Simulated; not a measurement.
Consider the following.

End structure of the (10-11) surface of bulk hexagonal BN (AA') in its 1x1 cell (cut with top plane N, bottom plane N), outermost plane spacing 0.69 Å in the ideal cut (in the relaxation 2 B–N bonds formed):

```xyz
24
Lattice="2.5065 0.0000 0.0000 -1.2532 6.9677 0.0000 0.0000 0.0000 28.5000" Properties=species:S:1:pos:R:3 pbc="T T T"
N      0.0000     5.3441     8.6847
B      1.2532     4.6216     8.8581
B      1.2532    -0.5287     9.6402
N      0.0000    -0.1112    10.2490
N      1.2532     3.3822     9.6127
B      0.0000     3.1438    10.3055
B      0.0000     0.0054    11.6933
N      1.2532    -0.0151    12.4210
N      0.0000     2.9316    11.7381
B      1.2532     2.9470    12.4641
B      0.0000     6.9033    13.8656
N      1.2532     6.8843    14.5906
N      1.2532     2.9939    13.9094
B      0.0000     2.9749    14.6344
B      1.2532     6.9312    16.0359
N      0.0000     6.9466    16.7619
N      0.0000     2.9255    16.0790
B      1.2532     2.9050    16.8067
B      0.0000     6.7344    18.1945
N      1.2532     6.4960    18.8873
N      1.2532     3.0216    18.2510
B      0.0000     3.4391    18.8598
B      1.2532     5.2565    19.6419
N      0.0000     4.5341    19.8153
```

Slab: 24 atoms, B12N12, 12.0 Å thick at the start; k 10x4x1, smearing 0.025 eV, dipole-corrected; all atoms relaxed; held to the part of the start's symmetry that mesh and held atoms allow; no spin, no spin-orbit, no U.

Q: Predict the gap of the slab on its k-mesh from PBE with D3(BJ) dispersion.

A: 4.17 eV

Q: Give the surface energy (mean of both faces) at the level PBE with D3(BJ) dispersion.

A: 1.73 J/m²

Q: Predict the ionisation potential (bulk valence edge below the top vacuum level) from PBE with D3(BJ) dispersion.

A: 6.27 eV

Q: Estimate the electron affinity (the ionisation potential less the bulk band gap) that PBE with D3(BJ) dispersion returns for this input.

A: 2.05 eV
